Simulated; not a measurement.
Base system: KMgF3 in the cubic perovskite structure (space group Pm-3m, No. 221; a = 3.9913 Å).

Structures relaxed with Kohn–Sham DFT with the PBEsol functional, run with PAW and 420 eV plane waves, without spin-orbit coupling.

Base:

Simulated powder pattern, Cu Kα1, λ = 1.54056 Å (kinematic, ideal powder, no thermal factors, no anomalous dispersion; the 14 strongest lines at most, above 2 %, up to 2θ = 90°):

| 2θ (°) | I/Imax (%) | hkl |
|---|---|---|
| 31.68 | 83 | (110) |
| 39.06 | 75 | (111) |
| 45.41 | 100 | (200) |
| 56.42 | 30 | (211) |
| 66.17 | 52 | (220) |
| 75.22 | 12 | (310) |
| 79.59 | 16 | (311) |
| 83.91 | 16 | (222) |

The change: an isotropic linear strain of −2.40 %, atoms relaxed at fixed cell.

After the change:

Simulated powder pattern, Cu Kα1, λ = 1.54056 Å (kinematic, ideal powder, no thermal factors, no anomalous dispersion; the 14 strongest lines at most, above 2 %, up to 2θ = 90°):

```json
[
 {"2θ (°)": "32.48", "d (Å)": "2.755", "I/Imax (%)": "84", "hkl": "(110)"},
 {"2θ (°)": "40.06", "d (Å)": "2.249", "I/Imax (%)": "75", "hkl": "(111)"},
 {"2θ (°)": "46.59", "d (Å)": "1.948", "I/Imax (%)": "100", "hkl": "(200)"},
 {"2θ (°)": "57.94", "d (Å)": "1.590", "I/Imax (%)": "30", "hkl": "(211)"},
 {"2θ (°)": "68.01", "d (Å)": "1.377", "I/Imax (%)": "51", "hkl": "(220)"},
 {"2θ (°)": "77.41", "d (Å)": "1.232", "I/Imax (%)": "12", "hkl": "(310)"},
 {"2θ (°)": "81.96", "d (Å)": "1.175", "I/Imax (%)": "16", "hkl": "(311)"},
 {"2θ (°)": "86.47", "d (Å)": "1.125", "I/Imax (%)": "16", "hkl": "(222)"}
]
```

The indices refer to the base's conventional cell; one index is shown for lines that coincide.

Whether these cells are dynamically stable was not tested.
